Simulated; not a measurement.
A self-consistent single point of Cl₂ (Cmce, 4 atoms in the cell) with the unnamed code.

Level of theory: PBE, PAW files (plane waves; the unnamed code).

```
CELL_PARAMETERS angstrom
      3.18554    -2.00788     0.00000
      3.18554     2.00788     0.00000
      0.00000     0.00000     8.19990
ATOMIC_POSITIONS crystal
  Cl 0.88548 0.11452 0.60475
  Cl 0.11452 0.88548 0.39525
  Cl 0.61452 0.38548 0.10475
  Cl 0.38548 0.61452 0.89525
```

Reference input (self-consistent single point, DFT, PBE, plane waves, PAW files): kpoints.mp_grid.grid = 10 10 4; hamiltonian.xc = pbe; hamiltonian.pseudopotentials = {kind: paw} (the program's default PAW files); scf.occupations.method = gaussian; scf.occupations.width = 0.0007 Ry. This run's input differs from it in these lines:

Unnamed-code input:
```diff
@@ -13,2 +13,3 @@
     grid: [10, 10, 4]
+    shift: [0.5, 0.5, 0.5]
 hamiltonian:
```

Output, abridged:

```
SCF iter   1: F=—  HF=-4318.213571 eV  |F-HF|=—  |Δ(HF+E_count)|=         —  Δρ=4.91e-2  dr2=1.30e0  ethr=3.10e-3  ⟨swp⟩=8.0  Hψ=7368  notcnv=0
all-band conjugate gradients solve this SCF's bands
preconditioner: auto → Resta (q_TF=auto, 2.189 Å⁻¹)
SCF iter   2: F=—  HF=-4317.857288 eV  |F-HF|=—  |Δ(HF+E_count)|=   3.56e-1  Δρ=2.48e-2  dr2=3.44e-1  ethr=3.10e-3  ⟨swp⟩=2.0  Hψ=1689  notcnv=0
SCF iter   3: F=—  HF=-4317.756932 eV  |F-HF|=—  |Δ(HF+E_count)|=   1.00e-1  Δρ=1.93e-3  dr2=2.10e-3  ethr=1.23e-3  ⟨swp⟩=2.7  Hψ=2250  notcnv=0
SCF iter   4: F=—  HF=-4317.757886 eV  |F-HF|=—  |Δ(HF+E_count)|=   9.54e-4  Δρ=6.20e-4  dr2=3.21e-4  ethr=7.49e-6  ⟨swp⟩=2.9  Hψ=2662  notcnv=0
SCF iter   5: F=—  HF=-4317.758207 eV  |F-HF|=—  |Δ(HF+E_count)|=   3.21e-4  Δρ=1.14e-4  dr2=1.13e-5  ethr=1.15e-6  ⟨swp⟩=2.0  Hψ=1977  notcnv=0
SCF iter   6: F=—  HF=-4317.758197 eV  |F-HF|=—  |Δ(HF+E_count)|=   9.48e-6  Δρ=2.58e-5  dr2=5.80e-7  ethr=4.04e-8  ⟨swp⟩=2.1  Hψ=1772  notcnv=0
SCF iter   7: F=-4317.758198 eV  HF=-4317.758198 eV  |F-HF|=9.40e-9  |Δ(HF+E_count)|=   6.08e-7  Δρ=8.11e-6  dr2=5.56e-8  ethr=3.57e-10  ⟨swp⟩=7.8  Hψ=5764  notcnv=0
SCF 1 converged in 7 iterations: F = -4317.758198 eV  dr2 = 5.56e-8
Free energy (F): -4317.758198 eV
Internal energy: -4317.758198 eV  (E = F + TS)
E sigma→0 (E₀):  -4317.758198 eV
Fermi energy:    2.825509 eV
--- Forces (eV/Å), atoms counted from 1 ---
  atom   1  Cl     0.00000000     0.70132449     1.29041099
  atom   2  Cl     0.00000000    -0.70132449    -1.29041099
  atom   3  Cl     0.00000000    -0.70132449     1.29041099
  atom   4  Cl     0.00000000     0.70132449    -1.29041099
--- Stress (GPa, compression-positive) ---
        1.746929       0.000000       0.000000
        0.000000       3.649567       0.000000
        0.000000       0.000000       8.300666
  P = ⅓ Tr σ = 4.5657 GPa (45.657 kbar)
  The stress holds the Pulay correction. Without it, at fixed plane waves, as pw.x and ABINIT print it: P = 4.5600 GPa
```

The run converged in 7 iterations. Against the reference run the free energy stays essentially unchanged (within 1 meV/atom), the pressure stays at 4.57 GPa, the largest force stays at 1.469 eV/Å and the gap on the mesh goes from 2.516 to 2.570 eV.

The starting cell comes from a database of computed structures (which also holds hypothetical and non-ambient phases and stackings), without a prior relaxation at this level. Its lattice was rescaled by a random factor within 2.5 % of one. Forces in this geometry exceed 1 eV/Å. The unnamed code's pressure includes its estimate of the finite-basis (Pulay) stress. The shifted mesh does not hold Γ, so a gap read on it misses any band edge there.
